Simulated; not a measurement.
Base system: SiC in the wurtzite structure (space group P6_3mc, No. 186).

```
CELL_PARAMETERS angstrom
      3.09192     0.00000     0.00000
     -1.54596     2.67768     0.00000
      0.00000     0.00000     5.07421
ATOMIC_POSITIONS crystal
  Si 0.66667 0.33333 0.00052
  Si 0.33333 0.66667 0.50052
  C  0.66667 0.33333 0.62468
  C  0.33333 0.66667 0.12468
```

Cartesian axes are those of the cell as printed.

Level of theory: Kohn–Sham DFT with the PBE functional, run with PAW and 420 eV plane waves, no SOC, earlier PAW set.

It is then changed as follows: a pure shear with ε_xy = ε_yx = 0.0395, atoms relaxed at fixed cell.

Question: Predict the stress tensor and what it implies for the stiffness.

Answer: Stress of the strained cell less that of the base (GPa, compression positive):
```
  -0.39  -15.39    0.00
 -15.39    1.78    0.00
   0.00    0.00   -0.33
```

Then −Δσ/γ with γ = 2ε = 0.0790 gives secant stiffness values (nonlinear terms included at this strain): C66 ≈ 195 GPa.

As a check, the harmonic strain energy −½ V₀ Δσ:ε is 40 meV/atom; the computed energy rise is 40 meV/atom.

No phonon test of stability was made.
